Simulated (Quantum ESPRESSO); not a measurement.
Worked example: self-consistent single point of a sheet of SnSe₂ (3 atoms in the cell) in Quantum ESPRESSO.

Method: PBEsol, GBRV 1.5 ultrasoft (PBESOL) pseudopotentials (plane waves; Quantum ESPRESSO).

The change in words: vacuum of 5 angstrom (first run: 14 Å). Reference geometry:
```
SnSe2
1.0
    3.81246     0.00000     0.00000
   -1.90623     3.30169     0.00000
    0.00000     0.00000    17.09974
Sn Se
1 2
Direct
  0.02214   0.02053   0.50149
  0.32562   0.64689   0.59017
  0.65224   0.33258   0.40834
```

Reference input (self-consistent single point, DFT, PBEsol, plane waves, GBRV 1.5 ultrasoft (PBESOL) pseudopotentials): ecutwfc = 40 Ry; ecutrho = 200 Ry; occupations = smearing; smearing = gauss; degauss = 0.019992 Ry; potentials = {Sn: sn_pbesol_v1.4.uspp.F.UPF, Se: se_pbesol_v1.uspp.F.UPF}; K_POINTS = automatic 5 5 1 0 0 0; conv_thr = 1e-09 Ry; mixing_beta = 0.3. This run's input differs from it in these lines:

```diff
@@ -27,5 +27,5 @@
 ATOMIC_POSITIONS crystal
-Sn    0.02213900    0.02052700    0.50149200
-Se    0.32562100    0.64689500    0.59016800
-Se    0.65224000    0.33257800    0.40834000
+Sn    0.02213900    0.02052700    0.50471900
+Se    0.32562100    0.64689500    0.69170900
+Se    0.65224000    0.33257800    0.30829100
 K_POINTS automatic
@@ -35,3 +35,3 @@
   -0.49999987     0.86602545     0.00000000
-   0.00000000     0.00000000     4.48522019
+   0.00000000     0.00000000     2.12702681
```

The program printed (abridged):

```
     Self-consistent Calculation

     iteration #  1     ecut=    40.00 Ry     beta= 0.30

     total energy              =    -245.55056468 Ry
     estimated scf accuracy    <       0.47470089 Ry

     iteration #  2     ecut=    40.00 Ry     beta= 0.30

     total energy              =    -245.55983752 Ry
     estimated scf accuracy    <       0.09941524 Ry

     iteration #  3     ecut=    40.00 Ry     beta= 0.30

     total energy              =    -245.57706598 Ry
     estimated scf accuracy    <       0.00872238 Ry

   [... 7 blocks of this kind left out ...]

     iteration # 11     ecut=    40.00 Ry     beta= 0.30

     total energy              =    -245.57794260 Ry
     estimated scf accuracy    <       0.00000001 Ry

     iteration # 12     ecut=    40.00 Ry     beta= 0.30
     End of self-consistent calculation

     the Fermi energy is     3.9088 ev

!    total energy              =    -245.57794262 Ry
     estimated scf accuracy    <          3.1E-10 Ry
     smearing contrib. (-TS)   =      -0.00019401 Ry
     internal energy E=F+TS    =    -245.57774861 Ry

     convergence has been achieved in  12 iterations

     Forces acting on atoms (cartesian axes, Ry/au):

     atom    1 type  1   force =    -0.01493047   -0.02861299   -0.02599581
     atom    2 type  2   force =     0.00166292    0.02169553    0.02779957
     atom    3 type  2   force =     0.01326755    0.00691747   -0.00180376

     Total force =     0.056487     Total SCF correction =     0.000044

          total   stress  (Ry/bohr**3)                   (kbar)     P=       12.32
   0.00004387   0.00000780  -0.00004904            6.45        1.15       -7.21
   0.00000780   0.00008556   0.00005835            1.15       12.59        8.58
  -0.00004904   0.00005835   0.00012181           -7.21        8.58       17.92

   JOB DONE.
```

The run converged in 12 iterations. Against the reference run the free energy rises by 4.8 meV/atom, the largest force moves little (1.074 to 1.066 eV/Å) and the gap on the mesh goes from 0.883 to 0.908 eV.

The starting cell was generated: these elements placed on a structure prototype, without a prior relaxation; it need not be a known phase or ordering of this composition. Its atoms were displaced at random. Forces in this geometry exceed 1 eV/Å.
